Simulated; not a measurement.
Start from C in the diamond structure (space group Fd-3m, No. 227; a = 3.5716 Å). Axes: x, y, z lie along the cube axes.

Levels (PAW, earlier PAW set): PBE (420 eV, scalar-relativistic without spin-orbit coupling); HSE06+SOC (420 eV, noncollinear with spin-orbit coupling).

Its gap is 4.13 eV with PBE and 5.28 eV with HSE06+SOC.

Now apply this change: biaxial strain +2.33 %, plane normal [110], relaxed out of plane (Cartesian); in-plane vectors clamped, the third vector and the atoms free.

With PBE the gap becomes 3.86 eV.

Q: If the HSE06+SOC correction stayed the same, what would the HSE06+SOC gap be, and what does the HSE06+SOC run give?

A: A rigid correction of +1.15 eV gives 5.01 eV. The HSE06+SOC run gives 5.00 eV, so the two effects roughly add.

A biaxial case was relaxed in a doubled cell and then solved in the primitive one. Single points use the geometry relaxed with PBE. HSE06 gaps are upper bounds (no full band path). The spin-orbit shifts are approximate. Whether these cells are dynamically stable was not tested.
